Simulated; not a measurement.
A 95-atom cell of O vacancy (broken-bond start) in alpha cristobalite, charge 0, off equilibrium (a step of a relaxation). Method: PBE, PAW (plane waves to 420 eV). 2×2×2 shifted k-points, no spin polarisation. The relaxation began from the geometry relaxed at the charge before, with small random moves. Other starts of this defect can end lower.

```
95
Lattice="10.166 0.000 0.000 0.000 10.166 0.000 0.000 0.000 14.198" Properties=species:S:1:pos:R:3 pbc="T T T"
Si     1.107     4.084     1.823
Si     1.543     1.582    -0.019
Si     3.690     3.517     3.530
Si     3.776     1.003     5.363
O      1.423     0.523     1.207
O      1.264     3.074     0.560
O      2.168     3.751     3.009
O      2.311     1.152     6.057
O      3.844     1.998     4.082
O      4.030     4.550     4.739
O      4.699     3.696     2.273
Si     0.965     3.927     8.797
Si     0.926     1.398     6.885
Si     3.596     3.660    10.563
Si     4.061     1.157    12.372
O      0.500     1.244    12.977
O      0.878     0.352     8.141
O      0.998     2.908     7.519
O      2.096     3.635     9.931
O      3.055     1.556    13.583
O      3.908     2.161    11.105
O      3.745     4.706    11.805
O      4.636     4.037     9.375
Si     1.148     9.190     1.767
Si     1.526     6.606     0.043
Si     3.651     8.629     3.591
Si     4.089     6.061     5.337
O      0.499     6.281     5.801
O      1.312     5.613     1.310
O      1.342     8.139     0.545
O      2.155     8.878     3.006
O      3.029     6.212     6.559
O      3.755     7.101     4.135
O      3.946     9.642     4.827
O      4.714     8.844     2.389
Si     0.985     9.030     8.794
Si     1.507     6.474     7.061
Si     3.547     8.769    10.651
Si     4.030     6.186    12.426
O      0.487     6.297    13.032
O      1.149     5.451     8.268
O      1.400     7.997     7.613
O      2.060     8.969    10.017
O      3.038     6.433    13.684
O      3.756     7.264    11.235
O      3.738     9.809    11.882
O      4.622     9.039     9.467
Si     6.228     3.911     1.772
Si     6.609     1.423    -0.040
Si     8.745     3.618     3.628
Si     9.170     1.119     5.534
O      5.016     1.313     6.369
O      6.246     0.433     1.192
O      6.513     2.961     0.483
O      7.242     3.537     2.997
O      7.746     1.277     6.318
O      9.204     2.217     4.321
O      8.762     4.763     4.775
O      9.770     3.966     2.421
Si     6.195     4.122     8.923
Si     6.402     1.523     7.197
Si     8.664     3.555    10.726
Si     9.164     0.974    12.416
O      5.594     1.212    12.907
O      6.426     0.522     8.479
O      6.469     3.054     7.734
O      7.140     3.825    10.217
O      8.125     1.125    13.657
O      8.807     2.013    11.218
O      9.018     4.523    11.980
O      9.664     3.817     9.478
Si     6.212     9.107     1.829
Si     6.593     6.506     0.067
Si     8.803     8.837     3.575
Si     9.121     6.255     5.290
O      5.586     6.323     5.914
O      6.356     5.465     1.298
O      6.514     8.021     0.656
O      7.268     9.054     3.072
O      8.139     6.629     6.530
O      8.955     7.291     4.051
O      9.197     9.801     4.835
O      9.786     9.114     2.312
Si     6.155     9.156     8.952
Si     6.624     6.666     7.118
Si     8.698     8.558    10.662
Si     9.138     6.059    12.499
O      5.551     6.294    13.019
O      6.488     5.614     8.351
O      6.352     8.167     7.677
O      7.163     8.794    10.177
O      8.108     6.295    13.725
O      8.815     7.055    11.262
O      9.102     9.630    11.817
O      9.678     8.661     9.371
```

Task: Which atoms (counted from 1) feel the largest forces, and how much energy is released by the end of this relaxation?

Result: 
```tsv
atom	Fx	Fy	Fz	size (eV/Å)
Si51	-0.25	0.05	-0.32	0.41
O57	-0.15	0.21	-0.27	0.37
Si13	0.21	-0.06	0.29	0.37
O17	0.11	-0.14	0.23	0.29
O18	0.10	0.14	0.13	0.22
O8	0.18	0.02	0.00	0.19
```
Relaxation lowers the energy by 0.047 eV.
